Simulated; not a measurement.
Start of a relaxation of (Si)7/(AlAs)7 zinc blende (110) superlattice on AlAs:

```yaml
crystal:
  lattice:
    - [4.05122, 0.00000, 0.00000]
    - [0.00000, 5.72716, 0.00000]
    - [0.00000, 0.00000, 27.26479]
  atoms:
    - { symbol: Si, position: [0.00000, 0.00000, 0.00000] }
    - { symbol: Si, position: [0.50000, 0.25000, 0.00000] }
    - { symbol: Si, position: [0.50000, 0.50000, 0.06856] }
    - { symbol: Si, position: [0.00000, 0.75000, 0.06856] }
    - { symbol: Si, position: [0.00000, 0.00000, 0.13713] }
    - { symbol: Si, position: [0.50000, 0.25000, 0.13713] }
    - { symbol: Si, position: [0.50000, 0.50000, 0.20569] }
    - { symbol: Si, position: [0.00000, 0.75000, 0.20569] }
    - { symbol: Si, position: [0.00000, 0.00000, 0.27425] }
    - { symbol: Si, position: [0.50000, 0.25000, 0.27425] }
    - { symbol: Si, position: [0.50000, 0.50000, 0.34282] }
    - { symbol: Si, position: [0.00000, 0.75000, 0.34282] }
    - { symbol: Si, position: [0.00000, 0.00000, 0.41138] }
    - { symbol: Si, position: [0.50000, 0.25000, 0.41138] }
    - { symbol: Al, position: [0.50000, 0.50000, 0.48281] }
    - { symbol: As, position: [0.00000, 0.75000, 0.48281] }
    - { symbol: Al, position: [0.00000, 0.00000, 0.55710] }
    - { symbol: As, position: [0.50000, 0.25000, 0.55710] }
    - { symbol: Al, position: [0.50000, 0.50000, 0.63140] }
    - { symbol: As, position: [0.00000, 0.75000, 0.63140] }
    - { symbol: Al, position: [0.00000, 0.00000, 0.70569] }
    - { symbol: As, position: [0.50000, 0.25000, 0.70569] }
    - { symbol: Al, position: [0.50000, 0.50000, 0.77998] }
    - { symbol: As, position: [0.00000, 0.75000, 0.77998] }
    - { symbol: Al, position: [0.00000, 0.00000, 0.85428] }
    - { symbol: As, position: [0.50000, 0.25000, 0.85428] }
    - { symbol: Al, position: [0.50000, 0.50000, 0.92857] }
    - { symbol: As, position: [0.00000, 0.75000, 0.92857] }
```

All values below come from PBE (plane waves to 420 eV, PAW). Spin–orbit coupling is left out. Its k-point mesh 6×4×1, Fermi–Dirac width 0.01 eV.

Held fixed: cell quantities a, b, angles; free forces relaxed under 0.02 eV/Å.

Problem. What does it relax into, and how much energy is released?

Solution. The energy falls by 0.227 eV, and the end has space group Pmm2, which the start had and the run cannot lower.

```yaml
crystal:
  lattice:
    - [4.05122, 0.00000, 0.00000]
    - [0.00000, 5.72716, 0.00000]
    - [0.00000, 0.00000, 27.50877]
  atoms:
    - { symbol: Si, position: [0.00000, 0.99727, 0.00055] }
    - { symbol: Si, position: [0.50000, 0.23380, 0.99904] }
    - { symbol: Si, position: [0.50000, 0.48794, 0.06796] }
    - { symbol: Si, position: [0.00000, 0.72994, 0.06754] }
    - { symbol: Si, position: [0.00000, 0.98962, 0.13645] }
    - { symbol: Si, position: [0.50000, 0.23333, 0.13683] }
    - { symbol: Si, position: [0.50000, 0.48919, 0.20569] }
    - { symbol: Si, position: [0.00000, 0.73311, 0.20569] }
    - { symbol: Si, position: [0.00000, 0.98962, 0.27492] }
    - { symbol: Si, position: [0.50000, 0.23333, 0.27455] }
    - { symbol: Si, position: [0.50000, 0.48794, 0.34342] }
    - { symbol: Si, position: [0.00000, 0.72994, 0.34384] }
    - { symbol: Si, position: [0.00000, 0.99727, 0.41083] }
    - { symbol: Si, position: [0.50000, 0.23380, 0.41234] }
    - { symbol: Al, position: [0.50000, 0.50186, 0.48283] }
    - { symbol: As, position: [0.00000, 0.76125, 0.48416] }
    - { symbol: Al, position: [0.00000, 0.01640, 0.55803] }
    - { symbol: As, position: [0.50000, 0.26671, 0.55873] }
    - { symbol: Al, position: [0.50000, 0.51527, 0.63225] }
    - { symbol: As, position: [0.00000, 0.76530, 0.63177] }
    - { symbol: Al, position: [0.00000, 0.01518, 0.70569] }
    - { symbol: As, position: [0.50000, 0.26515, 0.70569] }
    - { symbol: Al, position: [0.50000, 0.51527, 0.77913] }
    - { symbol: As, position: [0.00000, 0.76530, 0.77961] }
    - { symbol: Al, position: [0.00000, 0.01640, 0.85335] }
    - { symbol: As, position: [0.50000, 0.26671, 0.85265] }
    - { symbol: Al, position: [0.50000, 0.50186, 0.92855] }
    - { symbol: As, position: [0.00000, 0.76125, 0.92722] }
```
